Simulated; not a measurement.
Antifluorite Na₂O was calculated with BLYP (plane waves, PAW).

Run with plane-wave cutoff 520 eV, 10×10×10 k mesh, Fermi–Dirac smearing 0.01 eV, scalar-relativistic PAW data made under PBE.

The direct gap at Γ against volume; x = 100 ln(V/14.726 Å³). One gap is withheld.

```json
[
 {"V (Å³/atom)": "13.842", "x": "-6.19", "gap (eV)": "2.279"},
 {"V (Å³/atom)": "14.137", "x": "-4.08", "gap (eV)": "2.195"},
 {"V (Å³/atom)": "14.431", "x": "-2.02", "gap (eV)": "2.114"},
 {"V (Å³/atom)": "14.726", "x": "0.00", "gap (eV)": "2.037"},
 {"V (Å³/atom)": "15.020", "x": "1.98", "gap (eV)": "1.964"},
 {"V (Å³/atom)": "15.315", "x": "3.92", "gap (eV)": "1.893"},
 {"V (Å³/atom)": "15.609", "x": "5.82", "gap (eV)": "?"}
]
```

### Question
Fit a straight line to the rows shown, give the volume deformation potential and predict the withheld gap.

### Answer
Means of the 6 rows: x̄ = -1.065, ȳ = 2.0803 eV. Σ(x − x̄)(y − ȳ) = -2.7303 and Σ(x − x̄)² = 71.524, so the slope is -0.0382 eV per unit of x, and dE_g/d ln V = -3.8 eV. At x = 5.82: 2.0803 + (-0.0382) × (5.82 − (-1.065)) = 1.817 eV. The run gives 1.826 eV, 0.009 eV above the line, as the curve bends the same way over all rows.

The program is a quantum-chemistry and plane-wave code.
